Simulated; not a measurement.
A user runs the unnamed code on KMnSb (P4/nmm, 6 atoms in the cell) and asks whether the run is sound. The aim is a self-consistent single point with DFT, LDA (PW92), plane waves, PAW files made with PBE.

Cell that was meant: a = 4.6693 Å, b = 4.6693 Å, c = 8.2981 Å, α = 90.00°, β = 90.00°, γ = 90.00°.

Part of the input:

Unnamed-code input:
```yaml
    - { symbol: Mn, position_ang: [0.000000, 0.000000, 0.000000], spin: 4.0 }
    - { symbol: Sb, position_ang: [2.334645, 0.000000, 1.546012] }
    - { symbol: Sb, position_ang: [0.000000, 2.334645, 6.752048] }
basis:
  ecutwfc: 125.0
kpoints:
  mp_grid: { grid: [5, 5, 3], shift: [0.5, 0.5, 0.5] }
hamiltonian:
```

Output, abridged:

```
   [... lines left out ...]
PAW frozen core: Sb, regenerated for the run's functional, and the local potential with it
Initial density: superposition of atomic densities (chi_scale 0.1, normalization cell, long waves kept (reshape's long-wave potential 0.14 eV rms))
Starting moments: Σ|m| = 8 μB on 2 of 6 sites
Initial wavefunctions: pseudopotential atomic-orbital guess
Eigensolver: davidson
Functional: x = slater, c = lda
SCF iter   1: F=—  HF=-23087.266761 eV  |F-HF|=—  |Δ(HF+E_count)|=         —  Δρ=2.93e-1 (↑2.93e-1 ↓1.30e-1)  dr2=2.02e2  dr2_m=1.80e1  M=3.991 μB ∫|m|=4.437 μB  β_m=0.30  ethr=3.10e-3  ⟨swp⟩=7.4  Hψ=4697  notcnv=0
Mixer restart at iter 1: flushing history
all-band conjugate gradients solve this SCF's bands
preconditioner: auto → Kerker (q_TF=auto, 2.371 Å⁻¹)
   [... lines left out ...]
SCF iter  21: F=—  HF=-22957.132471 eV  |F-HF|=—  |Δ(HF+E_count)|=   1.59e-8  S|Δr|=    0.00e0  Δρ=4.05e-6 (↑2.27e-6 ↓4.05e-6)  dr2=1.39e-7  dr2_m=2.38e-9  M=1.344 μB ∫|m|=1.767 μB  β_m=0.97  ethr=1.28e-10  ⟨swp⟩=10.1  Hψ=4110  notcnv=0
SCF iter  22: F=-22957.132471 eV  HF=-22957.132471 eV  |F-HF|=4.44e-9  |Δ(HF+E_count)|=   9.50e-9  S|Δr|=    0.00e0  Δρ=9.26e-7 (↑5.34e-7 ↓9.26e-7)  dr2=5.90e-9  dr2_m=1.31e-10  M=1.344 μB ∫|m|=1.768 μB  ethr=1.28e-10  ⟨swp⟩=1.8  Hψ=2648  notcnv=0
SCF 1 converged in 22 iterations: F = -22957.132471 eV  dr2 = 5.90e-9
Crystal: 6 atoms, lattice volume = 180.917 Å³
Initial density: read from a saved state, or passed on in memory by an earlier SCF of this step, an earlier step, the calling program or the single point that …
Starting moments: Σ|m| = 8 μB on 2 of 6 sites; this step starts from the density that it was given
Initial wavefunctions: those read from a saved state, or passed on in memory by an earlier step or the calling program
iter 1 solved again at ethr=5.82e-6 eV; its pass at ethr=3.10e-3 eV (dr2=4.54e-3 eV) is discarded
   [... lines left out ...]
preconditioner: auto → Kerker (q_TF=auto, 2.371 Å⁻¹)
spin=Collinear: Kerker preconditioning applied to the charge; magnetization (m = ρ↑ − ρ↓) channel mixes plain (no charge-response kernel on spin).
iter 5 did not close the SCF: its close was put off for a magnetic moment that had not settled (scf_convergence_deferred on its scf_iter line)
iter 6 did not close the SCF: its close was put off for a magnetic moment that had not settled (scf_convergence_deferred on its scf_iter line)
iter 7 did not close the SCF: its close was put off for a magnetic moment that had not settled (scf_convergence_deferred on its scf_iter line)
iter 8 did not close the SCF: its close was put off for a magnetic moment that had not settled (scf_convergence_deferred on its scf_iter line)
Crystal: 6 atoms, lattice volume = 180.917 Å³
preconditioner: auto → Kerker (q_TF=auto, 2.371 Å⁻¹)
spin=Collinear: Kerker preconditioning applied to the charge; magnetization (m = ρ↑ − ρ↓) channel mixes plain (no charge-response kernel on spin).
Crystal: 6 atoms, lattice volume = 180.917 Å³
   [... lines left out ...]
  atom   6  Sb     0.00000000     0.00000000    -3.18493604
--- Stress (GPa, compression-positive) ---
      -14.003762      -0.000000      -0.000000
       -0.000000     -14.003762      -0.000000
       -0.000000      -0.000000      -2.993880
  P = ⅓ Tr σ = -10.3338 GPa (-103.338 kbar)
  The stress holds the Pulay correction. Without it, at fixed plane waves, as pw.x and ABINIT print it: P = -993.2339 GPa
```

Task: Is anything amiss in this input, and did it matter?

Result: The run is not sound. The fault is a basis or grid far too coarse for these potentials. Far below the cutoff that the potentials were made for, the basis cannot represent the orbitals near the nuclei, and energies, forces and above all the stress go wrong. To fix it, restore the cutoff that the potentials need and check convergence. The run converged, with 50 iterations in all over 5 SCF loops without an error; against the sound input the free energy goes up by 64.9 eV/atom, the pressure goes from -3.86 to -10.33 GPa, the largest force goes from 0.529 to 3.185 eV/Å and the size of the net moment goes from 1.44 to 0.00 μB/atom. The Mn atoms are still magnetic: their moments ended antiparallel, at about 2.08 μB each, where the sound input keeps them parallel at about 3.91 μB, so the differences also hold a change of magnetic order. The full log also holds (shortened here): “iter 5 did not close the SCF: its close was put off for a magnetic moment that had not settled (scf_convergence_deferred on its scf_iter line)” and “iter 6 did not close the SCF: its close was put off for a magnetic moment that had not settled (scf_convergence_deferred on its scf_iter line)”. At a fixed set of plane waves, without the program's Pulay estimate, the pressure is -993.23 GPa against -3.90 GPa.

An input that runs soundly differs in these lines (not the only fix; some lines may just follow from the change or write a value another way):
```diff
-basis:
-  ecutwfc: 125.0
```

With that input, the run converged in 16 iterations: free energy E − TS (on the zero of these files) -23346.3739 eV; Fermi level (on the code's own zero) 7.12 eV; pressure -3.86 GPa; largest force (vector length) 0.529 eV/Å; size of the cell's spin moment 8.65 μB (DFT, LDA (PW92), plane waves, PAW files made with PBE).

On the sound input: the starting cell comes from a database of computed structures (which also holds hypothetical and non-ambient phases and stackings), without a prior relaxation at this level. The magnetic order is ferromagnetic, as reached from the typed start; others were not searched systematically. The program warned that, by what it read of turns of the moments, another magnetic order lies lower. With a pressure of about -4 GPa the cell is away from its equilibrium volume at this level. The unnamed code's pressure includes its estimate of the finite-basis (Pulay) stress.
